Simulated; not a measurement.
Al2Cu under a change: uniaxial strain ε_xx = −0.36 %

The parent structure is Al2Cu (space group I4/mcm, No. 140; a = 6.0596 Å, c = 4.8745 Å). Axes: x, y, z lie along a, b, c of the conventional cell.

Modification: the cell is compressed by 0.36 % along x with no lateral relaxation, atoms relaxed at fixed cell.

Level of theory: PBE (plane waves to 420 eV, PAW, without spin-orbit coupling). k-mesh 12×12×12 (Γ-centred); smearing 0.05 eV (Fermi–Dirac).

The volume per atom drops by 0.054 Å³ to 14.86 Å³ and the space group changes from I4/mcm (No. 140) to Ibam (No. 72). The energy is nearly the same and the pressure (mean of the normal stresses, compression positive) goes from zero to 0.4 GPa. The band gap stays zero and the stress (xx, yy, zz, yz, xz, xy; compression positive) is (0.6, 0.3, 0.2, 0.0, 0.0, 0.0) GPa (rough).

Final structure:

```
Al2Cu
1.0
   -3.01888     3.02979     2.43726
    3.01888    -3.02979     2.43726
    3.01888     3.02979    -2.43726
Al Cu
4 2
Cartesian
  0.95427   3.99091   0.00000
  0.95427   2.06867   2.43726
  2.06462   0.96112   0.00000
  2.06462  -0.96112   2.43726
  0.00000   0.00000   1.21863
  0.00000   0.00000   3.65588
```

Without a gap, meshes like the base's 12×12×12 leave anisotropic stresses uncertain by several tenths of a GPa, and small strain energies with them. Stability against distortions was not tested. All final runs are without spin polarisation.

The program is an electronic-structure code.
